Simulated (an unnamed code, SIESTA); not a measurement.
**One structure in several programs: MoS2 (P1, 6 atoms in the cell)**

Self-consistent single point.

```
MoS2
1.0
    3.18543     0.00000     0.00000
   -1.59272     2.75866     0.00000
    0.00000     0.00000    13.17839
Mo S
2 4
Direct
  0.00326   0.00244   0.25072
  0.00293   0.99844   0.74778
  0.32478   0.66588   0.36722
  0.66227   0.34144   0.63465
  0.66420   0.32552   0.86650
  0.34257   0.66629   0.13313
```

Shared settings, as the unnamed code writes them: kpoints.mp_grid.grid = 6 6 2; magnetization.spin_orbit = true; scf.occupations.method = fixed. Potentials and cutoffs stand in the table.

```csv
code,model,pressure (GPa),largest force (eV/Å),gap on the mesh (eV),cutoff
unnamed code,"PBEsol with spin-orbit coupling, PAW files made with PBE",-1.44,1.285,0.937,default
SIESTA,"GGA PBEsol with spin-orbit coupling, numerical atomic orbitals TZP, PseudoDojo PBEsol fully relativistic norm-conserving potentials (rewritten from UPF to PSML)",–,1.335,0.935,grid 300 Ry
```

Size of the force on each atom (eV/Å): Sizes of forces hide their directions.

```csv
code,Mo1,Mo2,S3,S4,S5,S6
unnamed code,0.295,1.285,0.358,1.076,0.281,0.233
SIESTA,0.306,1.335,0.463,1.246,0.193,0.246
```

A dash marks a value that a program does not give, or that is left out as unsure.

Gaps are read on the mesh.

The spread over the programs that give each value: largest force within 0.050 eV/Å; gap on the mesh within 0.002 eV.

SIESTA uses small atom-centred bases, whose incompleteness enters pressures, forces and empty levels differently from a plane-wave cutoff.

The starting cell comes from a database of computed structures (which also holds hypothetical and non-ambient phases and stackings), without a prior relaxation at this level. Its atoms were displaced at random from the sites of space group no. 194.

Keys are those of the unnamed code.
